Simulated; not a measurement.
# A worked fit of the energy against the mesh, with one run withheld: GaAs (R3m, 2 atoms in the cell)

```
CELL_PARAMETERS angstrom
      0.00000     2.83913     2.83913
      2.83913     0.00000     2.83913
      2.83913     2.83913     0.00000
ATOMIC_POSITIONS crystal
  Ga 0.00508 0.00508 0.00508
  As 0.25000 0.25000 0.25000
```

Level of theory: PBEsol, PAW files made with PBE (plane waves).

Base settings: basis.ecutwfc = 420 eV; kpoints.mp_grid.grid = 8 8 8; hamiltonian.xc = pbesol; hamiltonian.pseudopotentials = {kind: paw} (the program's default PAW files); scf.occupations.method = fermi_dirac; scf.occupations.width = 0.02 eV.

The last step of the ladder, which sets the zero, is kpoints.mp_grid.grid = 22 22 22.

The starting cell has typed, rounded lattice constants, without a prior relaxation at this level. Its lattice was rescaled by up to half a per cent. One atom was moved a little off its site on purpose.

The meshes are centred on Γ.

In a gapped crystal the sum over the mesh converges exponentially with the size of the supercell that the mesh stands for: ln(ΔF) = a + b·N.

| kpoints.mp_grid.grid | divisions along the first axis | F less the last step's (meV/atom) | ln of it |
|---|---|---|---|
| 3 3 3 | 3 | 299.97 | 5.704 |
| 4 4 4 | 4 | ? | ? |
| 5 5 5 | 5 | 33.49 | 3.511 |
| 6 6 6 | 6 | 13.49 | 2.602 |
| 7 7 7 | 7 | 5.95 | 1.783 |

Task: Fit the line to the 4 rows given and predict the withheld one.

Result: Means: x̄ = 5.2500, ȳ = 3.4000. Σ(x − x̄)(y − ȳ) = -8.640 and Σ(x − x̄)² = 8.750, so b = -0.9874 and a = ȳ − b·x̄ = 8.5838; each further division cuts the miss by a factor of 2.7. The largest residual of the fitted rows is 0.14. At x = 4 the line gives 4.634, that is 103 meV/atom. The run gave 93.04 meV/atom, a miss of 9.96 meV/atom (11 %). The table is a window of a longer ladder. The rows were chosen because the form fits them, the withheld one included, so this shows the method and is no test of the form.

Left out of this page: 10 runs of the series outside the window shown, repeating another row's setting, or not comparable.

Keys are those of the program.
